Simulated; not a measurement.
Structure of molten Si27O24N20 (periodic cell): The frame is taken from the liquid, at a set temperature of 3300 K (the stretch ran at a mean of 3801 K), run with the CHGNet potential and a short-range wall. O and N atoms were pushed apart under 1.9 Å during the dynamics, to hinder bonds among them. The volume is set by the preparation, not predicted. It is a model cell: composition and starting density were chosen by hand, and all elements were melted together. Levels lie close to the Fermi energy in this frame, and no moments were tried. The stretch lasted under a few ps.

```
CELL_PARAMETERS angstrom
      9.52761     0.00000     0.00000
      0.00000     9.52761     0.00000
      0.00000     0.00000     9.52761
ATOMIC_POSITIONS crystal
  Si 0.34867 0.14408 0.42445
  Si 0.21474 0.76744 0.70347
  Si 0.38966 0.41387 0.72163
  Si 0.49967 0.24326 0.11087
  Si 0.38756 0.70905 0.91456
  Si 0.95595 0.34741 0.75574
  Si 0.90536 0.65419 0.63582
  Si 0.05030 0.54172 0.97534
  Si 0.10385 0.17839 0.56794
  Si 0.13643 0.77296 0.46286
  Si 0.58676 0.99500 0.94440
  Si 0.91914 0.02380 0.96379
  Si 0.54483 0.40201 0.50352
  Si 0.95323 0.40698 0.48383
  Si 0.68504 0.80162 0.78099
  Si 0.04982 0.30951 0.09478
  Si 0.66850 0.13478 0.47875
  Si 0.16383 0.22060 0.80380
  Si 0.80143 0.26063 0.94092
  Si 0.85663 0.84898 0.38575
  Si 0.35318 0.77469 0.20557
  Si 0.69109 0.63648 0.31242
  Si 0.81812 0.48276 0.17027
  Si 0.32757 0.45901 0.14925
  Si 0.27728 0.51585 0.43028
  Si 0.14673 0.96306 0.99552
  Si 0.45375 0.92296 0.56650
  O  0.21511 0.12168 0.91498
  O  0.60813 0.55616 0.44875
  O  0.09379 0.31484 0.47392
  O  0.90517 0.58530 0.06350
  O  0.19532 0.11388 0.42872
  O  0.31491 0.25994 0.69191
  O  0.95354 0.47070 0.32020
  O  0.02436 0.82279 0.32580
  O  0.54874 0.41837 0.68805
  O  0.26003 0.82138 0.35800
  O  0.76791 0.92790 0.91976
  O  0.74916 0.80174 0.24689
  O  0.80923 0.71798 0.75268
  O  0.88503 0.25725 0.52738
  O  0.14746 0.61124 0.47115
  O  0.63946 0.29835 0.41928
  O  0.26010 0.89341 0.10455
  O  0.87575 0.14394 0.81285
  O  0.85297 0.29383 0.10536
  O  0.65352 0.52332 0.17819
  O  0.50063 0.73588 0.29569
  O  0.77507 0.38029 0.83135
  O  0.77760 0.03816 0.38009
  O  0.43201 0.37658 0.05193
  N  0.94284 0.49180 0.64622
  N  0.38962 0.18034 0.23726
  N  0.02596 0.07932 0.08388
  N  0.04886 0.76574 0.61312
  N  0.38656 0.36360 0.47642
  N  0.06721 0.35195 0.89183
  N  0.07761 0.09879 0.69683
  N  0.18323 0.79729 0.87840
  N  0.35940 0.64419 0.10084
  N  0.77755 0.75694 0.49578
  N  0.49397 0.11158 0.53425
  N  0.60900 0.07647 0.76792
  N  0.26345 0.91333 0.61032
  N  0.51564 0.83656 0.95437
  N  0.63617 0.11696 0.04391
  N  0.68981 0.03641 0.66405
  N  0.14646 0.44643 0.09306
  N  0.07872 0.69757 0.90257
  N  0.30058 0.60006 0.79457
  N  0.53822 0.82043 0.68482
```

These are PBE, scalar-relativistic without spin-orbit coupling (plane waves to 420 eV, PAW) values and carry that method's errors. Sampling: the zone centre alone; Fermi-Dirac width 0.1 eV; no spin polarisation. One k-point is coarse where levels lie close to the Fermi energy, as here: forces can move by some tenths of an eV/Å on a denser mesh.

What static pressure (without the ions' kinetic part) does the frame have on this sampling and cutoff?

7.24 GPa

Give the forces on the atoms.


```json
[
 {"atom": "Si1", "Fx": "7.22", "Fy": "4.37", "Fz": "-4.67"},
 {"atom": "Si2", "Fx": "-1.39", "Fy": "0.84", "Fz": "0.62"},
 {"atom": "Si3", "Fx": "-3.29", "Fy": "2.11", "Fz": "-0.16"},
 {"atom": "Si4", "Fx": "1.20", "Fy": "-7.76", "Fz": "4.01"},
 {"atom": "Si5", "Fx": "-1.51", "Fy": "1.17", "Fz": "3.10"},
 {"atom": "Si6", "Fx": "-4.97", "Fy": "-0.35", "Fz": "-3.57"},
 {"atom": "Si7", "Fx": "-0.37", "Fy": "6.61", "Fz": "-3.84"},
 {"atom": "Si8", "Fx": "1.89", "Fy": "4.04", "Fz": "-0.59"},
 {"atom": "Si9", "Fx": "0.02", "Fy": "2.77", "Fz": "-10.15"},
 {"atom": "Si10", "Fx": "-0.87", "Fy": "7.00", "Fz": "-4.14"},
 {"atom": "Si11", "Fx": "1.23", "Fy": "-3.56", "Fz": "-4.32"},
 {"atom": "Si12", "Fx": "-3.06", "Fy": "-3.10", "Fz": "-4.17"},
 {"atom": "Si13", "Fx": "4.04", "Fy": "4.96", "Fz": "1.19"},
 {"atom": "Si14", "Fx": "-1.15", "Fy": "-0.82", "Fz": "-1.24"},
 {"atom": "Si15", "Fx": "-6.38", "Fy": "6.36", "Fz": "1.27"},
 {"atom": "Si16", "Fx": "-0.40", "Fy": "-6.78", "Fz": "0.68"},
 {"atom": "Si17", "Fx": "3.17", "Fy": "-1.53", "Fz": "0.58"},
 {"atom": "Si18", "Fx": "1.35", "Fy": "-0.66", "Fz": "-3.87"},
 {"atom": "Si19", "Fx": "-3.48", "Fy": "-4.40", "Fz": "-0.64"},
 {"atom": "Si20", "Fx": "0.29", "Fy": "3.67", "Fz": "-6.10"},
 {"atom": "Si21", "Fx": "0.11", "Fy": "3.43", "Fz": "4.78"},
 {"atom": "Si22", "Fx": "-4.63", "Fy": "6.97", "Fz": "3.47"},
 {"atom": "Si23", "Fx": "3.11", "Fy": "-0.54", "Fz": "0.92"},
 {"atom": "Si24", "Fx": "-3.82", "Fy": "5.71", "Fz": "3.29"},
 {"atom": "Si25", "Fx": "3.55", "Fy": "-3.60", "Fz": "-3.48"},
 {"atom": "Si26", "Fx": "2.04", "Fy": "0.10", "Fz": "-0.03"},
 {"atom": "Si27", "Fx": "-1.56", "Fy": "-0.81", "Fz": "2.55"},
 {"atom": "O28", "Fx": "2.98", "Fy": "-4.28", "Fz": "4.79"},
 {"atom": "O29", "Fx": "-0.11", "Fy": "-1.67", "Fz": "0.29"},
 {"atom": "O30", "Fx": "4.32", "Fy": "4.76", "Fz": "-1.31"},
 {"atom": "O31", "Fx": "-0.77", "Fy": "-1.98", "Fz": "-0.54"},
 {"atom": "O32", "Fx": "-4.26", "Fy": "-2.17", "Fz": "1.34"},
 {"atom": "O33", "Fx": "-2.52", "Fy": "0.60", "Fz": "3.82"},
 {"atom": "O34", "Fx": "-2.88", "Fy": "-0.13", "Fz": "-0.97"},
 {"atom": "O35", "Fx": "-2.69", "Fy": "0.57", "Fz": "2.79"},
 {"atom": "O36", "Fx": "2.58", "Fy": "0.04", "Fz": "-1.40"},
 {"atom": "O37", "Fx": "3.21", "Fy": "-0.76", "Fz": "-2.08"},
 {"atom": "O38", "Fx": "-0.27", "Fy": "-0.99", "Fz": "0.23"},
 {"atom": "O39", "Fx": "1.04", "Fy": "-2.07", "Fz": "-0.36"},
 {"atom": "O40", "Fx": "3.59", "Fy": "-4.04", "Fz": "2.57"},
 {"atom": "O41", "Fx": "-2.88", "Fy": "-1.35", "Fz": "1.80"},
 {"atom": "O42", "Fx": "0.88", "Fy": "-6.78", "Fz": "-0.69"},
 {"atom": "O43", "Fx": "2.48", "Fy": "-2.78", "Fz": "-0.81"},
 {"atom": "O44", "Fx": "0.72", "Fy": "0.85", "Fz": "0.78"},
 {"atom": "O45", "Fx": "-0.52", "Fy": "1.61", "Fz": "4.76"},
 {"atom": "O46", "Fx": "0.22", "Fy": "3.23", "Fz": "0.80"},
 {"atom": "O47", "Fx": "0.81", "Fy": "-0.99", "Fz": "-0.51"},
 {"atom": "O48", "Fx": "-0.19", "Fy": "0.79", "Fz": "0.05"},
 {"atom": "O49", "Fx": "1.72", "Fy": "1.35", "Fz": "-0.15"},
 {"atom": "O50", "Fx": "-0.51", "Fy": "-0.60", "Fz": "1.05"},
 {"atom": "O51", "Fx": "0.99", "Fy": "1.60", "Fz": "-4.79"},
 {"atom": "N52", "Fx": "0.73", "Fy": "-2.66", "Fz": "-0.95"},
 {"atom": "N53", "Fx": "0.83", "Fy": "0.70", "Fz": "0.72"},
 {"atom": "N54", "Fx": "1.29", "Fy": "2.78", "Fz": "2.11"},
 {"atom": "N55", "Fx": "-0.87", "Fy": "0.13", "Fz": "3.49"},
 {"atom": "N56", "Fx": "-6.31", "Fy": "0.83", "Fz": "-0.47"},
 {"atom": "N57", "Fx": "-1.25", "Fy": "0.89", "Fz": "0.71"},
 {"atom": "N58", "Fx": "-0.17", "Fy": "-3.55", "Fz": "7.28"},
 {"atom": "N59", "Fx": "0.89", "Fy": "0.47", "Fz": "0.66"},
 {"atom": "N60", "Fx": "-0.64", "Fy": "-5.22", "Fz": "-5.22"},
 {"atom": "N61", "Fx": "0.69", "Fy": "-5.86", "Fz": "4.42"},
 {"atom": "N62", "Fx": "-2.82", "Fy": "-3.92", "Fz": "-2.29"},
 {"atom": "N63", "Fx": "1.35", "Fy": "-0.02", "Fz": "-2.61"},
 {"atom": "N64", "Fx": "3.10", "Fy": "-1.69", "Fz": "-1.05"},
 {"atom": "N65", "Fx": "-0.14", "Fy": "-1.66", "Fz": "-0.89"},
 {"atom": "N66", "Fx": "-0.50", "Fy": "7.94", "Fz": "3.24"},
 {"atom": "N67", "Fx": "-1.30", "Fy": "1.57", "Fz": "3.47"},
 {"atom": "N68", "Fx": "3.75", "Fy": "2.12", "Fz": "2.55"},
 {"atom": "N69", "Fx": "-1.36", "Fy": "-0.57", "Fz": "1.41"},
 {"atom": "N70", "Fx": "2.78", "Fy": "-2.79", "Fz": "-2.55"},
 {"atom": "N71", "Fx": "-0.35", "Fy": "-0.49", "Fz": "-0.96"}
]
```
(forces in eV/Å)
